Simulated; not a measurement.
Base system: PtS (space group P4_2/mmc, No. 131; a = 3.5313 Å, c = 6.1122 Å).

(Cell as relaxed with PBE.)

Levels (PAW): PBE (420 eV, no SOC); PBEsol (420 eV, no spin-orbit coupling).

Each level relaxes its own structure.

| base | PBE | PBEsol |
|---|---|---|
| volume per atom | 19.06 Å³ | 18.32 Å³ |
| lattice parameter a | 3.531 Å | 3.475 Å |
| band gap | 0.42 eV | 0.52 eV |

Perturbation: full substitution S → Te, then cell and atoms are relaxed.

```tsv
quantity	PBE	PBEsol
c/a ratio	1.701	?
volume per atom	27.31 Å³	?
band gap	zero	?
```

### Question
Predict the PBEsol column.

### Answer

- c/a ratio, PBEsol: 1.718
- volume per atom, PBEsol: 26.15 Å³
- band gap, PBEsol: zero

PBE's c/a ratio lies 0.017 below PBEsol's; PBE's volume per atom lies 1.166 Å³ above PBEsol's (4.5 %); the two agree on the band gap. Neither level is exact; PBEsol is the comparison here, not a measurement.

With Pt present, leaving out spin-orbit coupling can change the band edges. Stability against distortions was not tested. As relaxed here, PtTe is a hypothetical phase, not in the database extracts checked. The final runs are not spin-polarised. The zero or small gap of PtTe can change with the level of theory.
